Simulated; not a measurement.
Step 1 of the relaxation of Pt on the Al site in fcc Al, charge 0: positions (Å) and forces (eV/Å). Computed with PBE, PAW (plane waves to 420 eV). 4×4×4 shifted k-points, no spin polarisation. The relaxation began from host sites. No random moves were made, so the site's symmetry is held.

```
108
Lattice="12.1259 0.0000 0.0000 0.0000 12.1259 0.0000 0.0000 0.0000 12.1259" Properties=species:S:1:pos:R:3:forces:R:3 pbc="T T T"
Pt     0.0000     0.0000     0.0000    0.0000    0.0000    0.0000
Al     0.0000     2.0210     2.0210    0.0000   -0.1731   -0.1731
Al     2.0210     0.0000     2.0210   -0.1731    0.0000   -0.1731
Al     2.0210     2.0210     0.0000   -0.1731   -0.1731    0.0000
Al     0.0000     0.0000     4.0420    0.0000    0.0000    0.0482
Al     0.0000     2.0210     6.0629    0.0000   -0.0068    0.0000
Al     2.0210     0.0000     6.0629   -0.0068    0.0000    0.0000
Al     2.0210     2.0210     4.0420   -0.0273   -0.0273   -0.0671
Al     0.0000     0.0000     8.0839    0.0000    0.0000   -0.0482
Al     0.0000     2.0210    10.1049    0.0000   -0.1731    0.1731
Al     2.0210     0.0000    10.1049   -0.1731    0.0000    0.1731
Al     2.0210     2.0210     8.0839   -0.0273   -0.0273    0.0671
Al     0.0000     4.0420     0.0000    0.0000    0.0482    0.0000
Al     0.0000     6.0629     2.0210    0.0000    0.0000   -0.0068
Al     2.0210     4.0420     2.0210   -0.0273   -0.0671   -0.0273
Al     2.0210     6.0629     0.0000   -0.0068    0.0000    0.0000
Al     0.0000     4.0420     4.0420    0.0000    0.0164    0.0164
Al     0.0000     6.0629     6.0629    0.0000    0.0000    0.0000
Al     2.0210     4.0420     6.0629    0.0134    0.0160    0.0000
Al     2.0210     6.0629     4.0420    0.0134    0.0000    0.0160
Al     0.0000     4.0420     8.0839    0.0000    0.0164   -0.0164
Al     0.0000     6.0629    10.1049    0.0000    0.0000    0.0068
Al     2.0210     4.0420    10.1049   -0.0273   -0.0671    0.0273
Al     2.0210     6.0629     8.0839    0.0134    0.0000   -0.0160
Al     0.0000     8.0839     0.0000    0.0000   -0.0482    0.0000
Al     0.0000    10.1049     2.0210    0.0000    0.1731   -0.1731
Al     2.0210     8.0839     2.0210   -0.0273    0.0671   -0.0273
Al     2.0210    10.1049     0.0000   -0.1731    0.1731    0.0000
Al     0.0000     8.0839     4.0420    0.0000   -0.0164    0.0164
Al     0.0000    10.1049     6.0629    0.0000    0.0068    0.0000
Al     2.0210     8.0839     6.0629    0.0134   -0.0160    0.0000
Al     2.0210    10.1049     4.0420   -0.0273    0.0273   -0.0671
Al     0.0000     8.0839     8.0839    0.0000   -0.0164   -0.0164
Al     0.0000    10.1049    10.1049    0.0000    0.1731    0.1731
Al     2.0210     8.0839    10.1049   -0.0273    0.0671    0.0273
Al     2.0210    10.1049     8.0839   -0.0273    0.0273    0.0671
Al     4.0420     0.0000     0.0000    0.0482    0.0000    0.0000
Al     4.0420     2.0210     2.0210   -0.0671   -0.0273   -0.0273
Al     6.0629     0.0000     2.0210    0.0000    0.0000   -0.0068
Al     6.0629     2.0210     0.0000    0.0000   -0.0068    0.0000
Al     4.0420     0.0000     4.0420    0.0164    0.0000    0.0164
Al     4.0420     2.0210     6.0629    0.0160    0.0134    0.0000
Al     6.0629     0.0000     6.0629    0.0000    0.0000    0.0000
Al     6.0629     2.0210     4.0420    0.0000    0.0134    0.0160
Al     4.0420     0.0000     8.0839    0.0164    0.0000   -0.0164
Al     4.0420     2.0210    10.1049   -0.0671   -0.0273    0.0273
Al     6.0629     0.0000    10.1049    0.0000    0.0000    0.0068
Al     6.0629     2.0210     8.0839    0.0000    0.0134   -0.0160
Al     4.0420     4.0420     0.0000    0.0164    0.0164    0.0000
Al     4.0420     6.0629     2.0210    0.0160    0.0000    0.0134
Al     6.0629     4.0420     2.0210    0.0000    0.0160    0.0134
Al     6.0629     6.0629     0.0000    0.0000    0.0000    0.0000
Al     4.0420     4.0420     4.0420   -0.0116   -0.0116   -0.0116
Al     4.0420     6.0629     6.0629    0.0271    0.0000    0.0000
Al     6.0629     4.0420     6.0629    0.0000    0.0271    0.0000
Al     6.0629     6.0629     4.0420    0.0000    0.0000    0.0271
Al     4.0420     4.0420     8.0839   -0.0116   -0.0116    0.0116
Al     4.0420     6.0629    10.1049    0.0160    0.0000   -0.0134
Al     6.0629     4.0420    10.1049    0.0000    0.0160   -0.0134
Al     6.0629     6.0629     8.0839    0.0000    0.0000   -0.0271
Al     4.0420     8.0839     0.0000    0.0164   -0.0164    0.0000
Al     4.0420    10.1049     2.0210   -0.0671    0.0273   -0.0273
Al     6.0629     8.0839     2.0210    0.0000   -0.0160    0.0134
Al     6.0629    10.1049     0.0000    0.0000    0.0068    0.0000
Al     4.0420     8.0839     4.0420   -0.0116    0.0116   -0.0116
Al     4.0420    10.1049     6.0629    0.0160   -0.0134    0.0000
Al     6.0629     8.0839     6.0629    0.0000   -0.0271    0.0000
Al     6.0629    10.1049     4.0420    0.0000   -0.0134    0.0160
Al     4.0420     8.0839     8.0839   -0.0116    0.0116    0.0116
Al     4.0420    10.1049    10.1049   -0.0671    0.0273    0.0273
Al     6.0629     8.0839    10.1049    0.0000   -0.0160   -0.0134
Al     6.0629    10.1049     8.0839    0.0000   -0.0134   -0.0160
Al     8.0839     0.0000     0.0000   -0.0482    0.0000    0.0000
Al     8.0839     2.0210     2.0210    0.0671   -0.0273   -0.0273
Al    10.1049     0.0000     2.0210    0.1731    0.0000   -0.1731
Al    10.1049     2.0210     0.0000    0.1731   -0.1731    0.0000
Al     8.0839     0.0000     4.0420   -0.0164    0.0000    0.0164
Al     8.0839     2.0210     6.0629   -0.0160    0.0134    0.0000
Al    10.1049     0.0000     6.0629    0.0068    0.0000    0.0000
Al    10.1049     2.0210     4.0420    0.0273   -0.0273   -0.0671
Al     8.0839     0.0000     8.0839   -0.0164    0.0000   -0.0164
Al     8.0839     2.0210    10.1049    0.0671   -0.0273    0.0273
Al    10.1049     0.0000    10.1049    0.1731    0.0000    0.1731
Al    10.1049     2.0210     8.0839    0.0273   -0.0273    0.0671
Al     8.0839     4.0420     0.0000   -0.0164    0.0164    0.0000
Al     8.0839     6.0629     2.0210   -0.0160    0.0000    0.0134
Al    10.1049     4.0420     2.0210    0.0273   -0.0671   -0.0273
Al    10.1049     6.0629     0.0000    0.0068    0.0000    0.0000
Al     8.0839     4.0420     4.0420    0.0116   -0.0116   -0.0116
Al     8.0839     6.0629     6.0629   -0.0271    0.0000    0.0000
Al    10.1049     4.0420     6.0629   -0.0134    0.0160    0.0000
Al    10.1049     6.0629     4.0420   -0.0134    0.0000    0.0160
Al     8.0839     4.0420     8.0839    0.0116   -0.0116    0.0116
Al     8.0839     6.0629    10.1049   -0.0160    0.0000   -0.0134
Al    10.1049     4.0420    10.1049    0.0273   -0.0671    0.0273
Al    10.1049     6.0629     8.0839   -0.0134    0.0000   -0.0160
Al     8.0839     8.0839     0.0000   -0.0164   -0.0164    0.0000
Al     8.0839    10.1049     2.0210    0.0671    0.0273   -0.0273
Al    10.1049     8.0839     2.0210    0.0273    0.0671   -0.0273
Al    10.1049    10.1049     0.0000    0.1731    0.1731    0.0000
Al     8.0839     8.0839     4.0420    0.0116    0.0116   -0.0116
Al     8.0839    10.1049     6.0629   -0.0160   -0.0134    0.0000
Al    10.1049     8.0839     6.0629   -0.0134   -0.0160    0.0000
Al    10.1049    10.1049     4.0420    0.0273    0.0273   -0.0671
Al     8.0839     8.0839     8.0839    0.0116    0.0116    0.0116
Al     8.0839    10.1049    10.1049    0.0671    0.0273    0.0273
Al    10.1049     8.0839    10.1049    0.0273    0.0671    0.0273
Al    10.1049    10.1049     8.0839    0.0273    0.0273    0.0671
```

The cell's energy here lies 0.086 eV above the relaxed end, reached after 5 steps.
